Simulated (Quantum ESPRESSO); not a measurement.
Input and output of a self-consistent single point for Au (Fm-3m, 1 atom in the cell) (Quantum ESPRESSO).

Level of theory: PBE, GBRV 1.5 ultrasoft (PBE) pseudopotentials (plane waves; Quantum ESPRESSO).

The change in words: lattice scaled by 0.97; ecutwfc: 40 Ry → 24 Ry; ecutrho: 320 Ry → 192 Ry. Reference geometry:
```yaml
crystal:
  lattice:
    - [-2.11693, 0.00000, 2.11693]
    - [0.00000, 2.11693, 2.11693]
    - [-2.11693, 2.11693, 0.00000]
  atoms:
    - { symbol: Au, position: [0.00000, 0.00000, 0.00000] }
```

Reference input (self-consistent single point, DFT, PBE, plane waves, GBRV 1.5 ultrasoft (PBE) pseudopotentials): ecutwfc = 40 Ry; ecutrho = 320 Ry; occupations = smearing; smearing = gaussian; degauss = 0.0073499 Ry; potentials = {Au: au_pbe_v1.uspp.F.UPF}; K_POINTS = automatic 18 18 18 0 0 0; conv_thr = 1e-11 Ry; mixing_beta = 0.7. This run's input differs from it in these lines:

```diff
@@ -11,7 +11,7 @@
   ibrav = 2
-  celldm(1) = 8.000835850
+  celldm(1) = 7.760810397
   nat = 1
   ntyp = 1
-  ecutwfc = 40
-  ecutrho = 320
+  ecutwfc = 24
+  ecutrho = 192
   occupations = 'smearing'
```

Output, abridged:

```
     Self-consistent Calculation

     iteration #  1     ecut=    24.00 Ry     beta= 0.70

---- Real-time Memory Report at c_bands before calling an iterative solver
            72 MiB given to the printing process from OS
            18 MiB allocation reported by mallinfo(arena+hblkhd)
------------------

     Threshold (ethr) on eigenvalues was too large:
     Diagonalizing with lowered threshold

---- Real-time Memory Report at c_bands before calling an iterative solver
            82 MiB given to the printing process from OS
            46 MiB allocation reported by mallinfo(arena+hblkhd)
------------------

   [... lines left out ...]

---- Real-time Memory Report at c_bands before calling an iterative solver
            82 MiB given to the printing process from OS
            47 MiB allocation reported by mallinfo(arena+hblkhd)
------------------

     total energy              =    -114.98650272 Ry
     estimated scf accuracy    <          1.0E-09 Ry

     iteration #  8     ecut=    24.00 Ry     beta= 0.70

---- Real-time Memory Report at c_bands before calling an iterative solver
            82 MiB given to the printing process from OS
            47 MiB allocation reported by mallinfo(arena+hblkhd)
------------------
     End of self-consistent calculation

     the Fermi energy is    15.2257 ev

!    total energy              =    -114.98650272 Ry
     estimated scf accuracy    <          2.2E-13 Ry
     smearing contrib. (-TS)   =      -0.00009713 Ry
     internal energy E=F+TS    =    -114.98640559 Ry

     convergence has been achieved in   8 iterations

     Forces acting on atoms (cartesian axes, Ry/au):

     atom    1 type  1   force =     0.00000000    0.00000000    0.00000000

     Total force =     0.000000     Total SCF correction =     0.000000

          total   stress  (Ry/bohr**3)                   (kbar)     P=       35.45
   0.00024102  -0.00000000  -0.00000000           35.45       -0.00       -0.00
  -0.00000000   0.00024102   0.00000000           -0.00       35.45        0.00
  -0.00000000   0.00000000   0.00024102           -0.00        0.00       35.45

   JOB DONE.
```

The run converged in 8 iterations. Against the reference run the free energy rises by 2.3 meV/atom and the pressure goes from -6.83 to 3.55 GPa. Both differences mix the compression with the basis-set error of the lower cutoff (24 Ry against 40 Ry), so neither shows the effect of volume alone, and the sign of the small energy difference doesn't tell which volume is the more stable.

The starting cell comes from a database of computed structures (which also holds hypothetical and non-ambient phases and stackings), without a prior relaxation at this level. Its lattice was rescaled by a random factor within 2.5 % of one. For this run, on top of that: lattice scaled by 0.97.
